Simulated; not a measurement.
CdO (model structure, started from the BeO type, P4₂/mnm, No. 136, 8 atoms in the cell) was calculated with LDA (plane waves, PAW).

Run with plane-wave cutoff 520 eV, 6×6×10 k mesh (along the axes of the cell as run), Fermi–Dirac smearing 0.01 eV, scalar-relativistic PAW data made under PBE.

Cell (relaxed at this level):

Space group P4₂/mnm (No. 136); a = 5.991 Å, b = 5.991 Å, c = 3.601 Å, α = 90.00°, β = 90.00°, γ = 90.00°

```csv
atom,site,symmetry,x,y,z
Cd,4g,m.2m,0.1879,0.1879,0.5000
O,4f,m.2m,0.3217,0.3217,0.0000
```

**Question.** What does this level give for the band gap and bulk modulus?

**Answer.** 
band gap: 0.06 eV (indirect, on the SCF k mesh; band edges between the mesh points can make it smaller or close it)
bulk modulus: 82.7 GPa

Note: the bulk modulus is −V dP/dV from two relaxed cells at ±2 % in volume; the relaxation could raise the start's symmetry but not lower it, so the cell can be a saddle point.

Spin–orbit coupling is not included; it can close the smallest gap of 0.06 eV.

The computed numbers hold no vibrational or temperature effects.

It cost very roughly 5 core-minutes of CPU time.

A model structure was made by putting elements into a prototype or built by hand; it is no filed structure, need not be a known phase, and can be a saddle point held by its symmetry.
